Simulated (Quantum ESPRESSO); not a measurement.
A zone-centre phonon calculation of ScAg (Pm-3m, 2 atoms in the cell) with Quantum ESPRESSO.

Level of theory: LDA (PW92), PseudoDojo standard norm-conserving (LDA) pseudopotentials (plane waves; Quantum ESPRESSO).

```xyz
2
Lattice="3.4108 0.0000 0.0000 0.0000 3.4108 0.0000 0.0000 0.0000 3.4108" Properties=species:S:1:pos:R:3 pbc="T T T"
Sc     1.7054     1.7054     1.7054
Ag     0.0000     0.0000     0.0000
```

Reference input (self-consistent single point, DFT, LDA (PW92), plane waves, PseudoDojo standard norm-conserving (LDA) pseudopotentials): ecutwfc = 90 Ry; occupations = smearing; smearing = fd; degauss = 0.0073499 Ry; potentials = {Sc: Sc.upf, Ag: Ag.upf}; K_POINTS = automatic 7 7 7 0 0 0; conv_thr = 1e-10 Ry; mixing_beta = 0.7. This run's input differs from it in these lines:

```diff
@@ -12,3 +12,3 @@
  ntyp = 2
- ecutwfc = 90
+ ecutwfc = 54
  occupations = 'smearing'
```

Step 2 (ph.x):

```fortran
phonons at the zone centre
&inputph
 prefix = 'pwscf'
 outdir = './out'
 tr2_ph = 1.0d-14
 fildyn = 'dyn.G'
/
0.0 0.0 0.0
```

Step 3 (dynmat.x):

```fortran
&input
 fildyn = 'dyn.G'
 asr = 'crystal'
/
```

The program printed (abridged):

Output of step 1:

```
     Self-consistent Calculation

     iteration #  1     ecut=    54.00 Ry     beta= 0.70

     total energy              =    -406.46264689 Ry
     estimated scf accuracy    <       0.31622328 Ry

     iteration #  2     ecut=    54.00 Ry     beta= 0.70

     total energy              =    -406.54928398 Ry
     estimated scf accuracy    <       0.70957163 Ry

     iteration #  3     ecut=    54.00 Ry     beta= 0.70

     total energy              =    -406.64793601 Ry
     estimated scf accuracy    <       0.01087034 Ry

   [... 7 blocks of this kind left out ...]

     iteration # 11     ecut=    54.00 Ry     beta= 0.70

     total energy              =    -406.65408988 Ry
     estimated scf accuracy    <          4.7E-10 Ry

     iteration # 12     ecut=    54.00 Ry     beta= 0.70
     End of self-consistent calculation

     the Fermi energy is    13.4165 ev

!    total energy              =    -406.65408988 Ry
     estimated scf accuracy    <          5.6E-12 Ry
     smearing contrib. (-TS)   =      -0.00545618 Ry
     internal energy E=F+TS    =    -406.64863370 Ry

     convergence has been achieved in  12 iterations

     Forces acting on atoms (cartesian axes, Ry/au):

     atom    1 type  1   force =     0.00000000    0.00000000    0.00000000
     atom    2 type  2   force =     0.00000000    0.00000000    0.00000000

     Total force =     0.000000     Total SCF correction =     0.000000

          total   stress  (Ry/bohr**3)                   (kbar)     P=     -371.02
  -0.00252214   0.00000000   0.00000000         -371.02        0.00        0.00
   0.00000000  -0.00252214   0.00000000            0.00     -371.02        0.00
   0.00000000   0.00000000  -0.00252214            0.00        0.00     -371.02

   JOB DONE.
```

Output of step 2:

```
     Reading xml data from directory:

     ./out/pwscf.save/

     G-vector sticks info
     --------------------
     sticks:   dense  smooth     PW     G-vecs:    dense   smooth      PW
     Sum         717     717    221                14363    14363    2373

     Reading collected, re-writing distributed wavefunctions in ./out/

     Number and degeneracy of irreps per q-point
       N         xq(1)         xq(2)         xq(3)   N irreps
       1   0.000000000   0.000000000   0.000000000       2
        3   3

     Calculation of q =    0.0000000   0.0000000   0.0000000

     phonons at the zone centre

     bravais-lattice index     =            0
     lattice parameter (alat)  =       6.4455  a.u.
     unit-cell volume          =     267.7808 (a.u.)^3
   [... lines left out ...]
     Using radial grid of 1622 points,  6 beta functions with:

     ./Ag.upf
     Pseudo is Norm-conserving + core correction, Zval = 19.0
     Using radial grid of 1484 points,  6 beta functions with:

     Mode symmetry, O_h (m-3m)  point group:

     Atomic displacements:
     There are    2 irreducible representations

     Representation     1      3 modes -  To be done

     Representation     2      3 modes -  To be done

     Alpha used in Ewald sum =   2.0000
     Representation #   1 modes #   1   2   3

     Self-consistent Calculation

      iter #   1   av.it.:   9.2
      thresh= 1.000E-02 alpha_mix =  0.700 |ddv_scf|^2 =  2.195E-05

      iter #   2   av.it.:  13.8
      thresh= 4.685E-04 alpha_mix =  0.700 |ddv_scf|^2 =  6.903E-06

   [... 4 blocks of this kind left out ...]

      iter #   7   av.it.:  14.1
      thresh= 2.516E-08 alpha_mix =  0.700 |ddv_scf|^2 =  4.958E-16
     End of self-consistent calculation

     Convergence has been achieved

     Representation #   2 modes #   4   5   6

     Self-consistent Calculation

      iter #   1   av.it.:   7.5
      thresh= 1.000E-02 alpha_mix =  0.700 |ddv_scf|^2 =  4.286E-06

      iter #   2   av.it.:  13.4
      thresh= 2.070E-04 alpha_mix =  0.700 |ddv_scf|^2 =  1.104E-06

   [... 4 blocks of this kind left out ...]

      iter #   7   av.it.:  13.6
      thresh= 1.309E-08 alpha_mix =  0.700 |ddv_scf|^2 =  2.354E-16

     End of self-consistent calculation

     Convergence has been achieved

     Number of q in the star =    1
     List of q in the star:
          1   0.000000000   0.000000000   0.000000000

     Diagonalizing the dynamical matrix

     q = (    0.000000000   0.000000000   0.000000000 )

 **************************************************************************
   [... lines left out ...]
     freq (    3) =      -0.354010 [THz] =     -11.808515 [cm-1]
     freq (    4) =       4.661382 [THz] =     155.486967 [cm-1]
     freq (    5) =       4.661382 [THz] =     155.486967 [cm-1]
     freq (    6) =       4.661382 [THz] =     155.486967 [cm-1]
 **************************************************************************

     Mode symmetry, O_h (m-3m)  point group:

     freq (   1-   3) =        -11.8  [cm-1]   --> T_1u G_15  G_4- I
     freq (   4-   6) =        155.5  [cm-1]   --> T_1u G_15  G_4- I
   JOB DONE.
```

Output of step 3:

```
     diagonalizing the dynamical matrix ...

 q =      0.00000000     0.00000000     0.00000000
 **************************************************************************
     freq (    1) =      -0.000000 [THz] =      -0.000002 [cm-1]
 ( -0.581531   0.000000    -0.184428   0.000000     0.357503   0.000000   )
 ( -0.581531   0.000000    -0.184428   0.000000     0.357503   0.000000   )
     freq (    2) =       0.000000 [THz] =       0.000001 [cm-1]
 ( -0.216126   0.000000     0.673254   0.000000    -0.004244   0.000000   )
 ( -0.216126   0.000000     0.673254   0.000000    -0.004244   0.000000   )
     freq (    3) =       0.000000 [THz] =       0.000001 [cm-1]
 ( -0.339281   0.000000    -0.112761   0.000000    -0.610060   0.000000   )
 ( -0.339281   0.000000    -0.112761   0.000000    -0.610060   0.000000   )
     freq (    4) =       4.660115 [THz] =     155.444715 [cm-1]
 (  0.923044   0.000000     0.000000   0.000000     0.000000   0.000000   )
 ( -0.384694   0.000000    -0.000000   0.000000     0.000000   0.000000   )
     freq (    5) =       4.660115 [THz] =     155.444715 [cm-1]
 ( -0.000000   0.000000     0.923044   0.000000    -0.000000   0.000000   )
 (  0.000000   0.000000
     Polarizability (A^3 units)
     multiply by 1.000000 for Clausius-Mossotti correction
         0.000000    0.000000    0.000000
         0.000000    0.000000    0.000000
         0.000000    0.000000    0.000000

     IR activities are in (D/A)^2/amu units

# mode   [cm-1]    [THz]      IR
    1     -0.00   -0.0000    0.0000
    2      0.00    0.0000    0.0000
    3      0.00    0.0000    0.0000
    4    155.44    4.6601    0.0000
    5    155.44    4.6601    0.0000
    6    155.44    4.6601    0.0000

   JOB DONE.
```

The run converged in 12 iterations. 

Summary of the result:
- Free energy E − TS = -5532.8108 eV
- Fermi level (on the code's own zero) = 13.42 eV
- Pressure = -37.10 GPa (not converged: mostly an artefact of the low cutoff of 54 Ry; the reference input at 90 Ry gives -5.56 GPa for the same cell, and a free energy of -5534.0748 eV)
- Zone-centre frequencies (cm⁻¹; negative means imaginary) = 0, 0, 0, 155, 155, 155

The starting cell comes from a database of computed structures (which also holds hypothetical and non-ambient phases and stackings), without a prior relaxation at this level. Its lattice was rescaled by up to half a per cent.
